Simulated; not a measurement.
```yaml
crystal:
  lattice:
    - [0.00083, -6.06132, 0.00039]
    - [11.91146, -0.00144, -2.92653]
    - [-0.00161, -0.00037, 5.79791]
  atoms:
    - { symbol: Ga, position: [0.00433, 0.08874, 0.79446] }
    - { symbol: Ga, position: [0.49580, 0.08833, 0.79527] }
    - { symbol: Ga, position: [0.25200, 0.59267, 0.79498] }
    - { symbol: Al, position: [0.74726, 0.59301, 0.79721] }
    - { symbol: Al, position: [0.00427, 0.91013, 0.20465] }
    - { symbol: Al, position: [0.49639, 0.90909, 0.20596] }
    - { symbol: Ga, position: [0.25201, 0.41212, 0.20746] }
    - { symbol: Ga, position: [0.74775, 0.41250, 0.20588] }
    - { symbol: Ga, position: [0.99895, 0.66227, 0.31028] }
    - { symbol: Al, position: [0.50056, 0.66298, 0.31946] }
    - { symbol: Al, position: [0.25003, 0.15443, 0.31837] }
    - { symbol: Ga, position: [0.75017, 0.15292, 0.30975] }
    - { symbol: Ga, position: [0.99954, 0.34293, 0.68265] }
    - { symbol: Ga, position: [0.50020, 0.34161, 0.68189] }
    - { symbol: Al, position: [0.25119, 0.84060, 0.68363] }
    - { symbol: Ga, position: [0.74945, 0.84177, 0.69352] }
    - { symbol: O, position: [0.01012, 0.15961, 0.11308] }
    - { symbol: O, position: [0.49012, 0.16020, 0.11335] }
    - { symbol: O, position: [0.25932, 0.66438, 0.11352] }
    - { symbol: O, position: [0.73996, 0.66289, 0.10531] }
    - { symbol: O, position: [0.01027, 0.83901, 0.89628] }
    - { symbol: O, position: [0.49012, 0.84162, 0.89655] }
    - { symbol: O, position: [0.24995, 0.33744, 0.89054] }
    - { symbol: O, position: [0.74981, 0.33236, 0.89143] }
    - { symbol: O, position: [0.00882, 0.17046, 0.55790] }
    - { symbol: O, position: [0.49123, 0.16995, 0.55800] }
    - { symbol: O, position: [0.25810, 0.67914, 0.56629] }
    - { symbol: O, position: [0.74125, 0.67396, 0.57032] }
    - { symbol: O, position: [0.00687, 0.82936, 0.43235] }
    - { symbol: O, position: [0.49398, 0.82607, 0.42821] }
    - { symbol: O, position: [0.25009, 0.32303, 0.43070] }
    - { symbol: O, position: [0.74991, 0.32487, 0.43342] }
    - { symbol: O, position: [0.99987, 0.49929, 0.26145] }
    - { symbol: O, position: [0.49978, 0.50339, 0.26193] }
    - { symbol: O, position: [0.25050, 0.99342, 0.25549] }
    - { symbol: O, position: [0.75007, 0.98649, 0.24899] }
    - { symbol: O, position: [0.99103, 0.50977, 0.74824] }
    - { symbol: O, position: [0.50871, 0.50655, 0.74364] }
    - { symbol: O, position: [0.24989, 0.99683, 0.73628] }
    - { symbol: O, position: [0.75032, 0.00382, 0.74129] }
```

The mixing enthalpy is taken against the end members in the beta-gallia type (which need not be the stable form of Al2O3), relaxed in the same cell and mesh.

Calculation: PBE (plane waves to 420 eV, PAW). No spin–orbit coupling; PBE gaps are too small against experiment. Its k-point mesh 4×2×4, Fermi–Dirac width 0.01 eV.

Question: Give the composition and order of this alloy cell, and its volume, bond lengths, mixing enthalpy and gap.

Answer: A 40-atom cell of (Ga,Al)2O3 started in the beta-gallia structure, site fractions Ga 0.625, Al 0.375, short-range order 0.00 in the first shell of the mixed sites (0 is random, a negative value favours unlike neighbours), space group P1 at the end.
```
Property                                                                                               Result
----------------------------------------------------------  -------------------------------------------------
volume per atom                                                                                      10.46 Å³
Ga–O bonds                                                       1.958 Å on average, from 1.843 to 2.159 (50)
Al–O bonds                                                       1.892 Å on average, from 1.776 to 2.065 (30)
mixing enthalpy per site of the mixed sublattice                                                       19 meV
departure of the mean lattice parameter from Vegard's line  under 0.15 %, inside the noise of the relaxations
PBE gap over the mesh and listed points off it                                                        2.67 eV
```
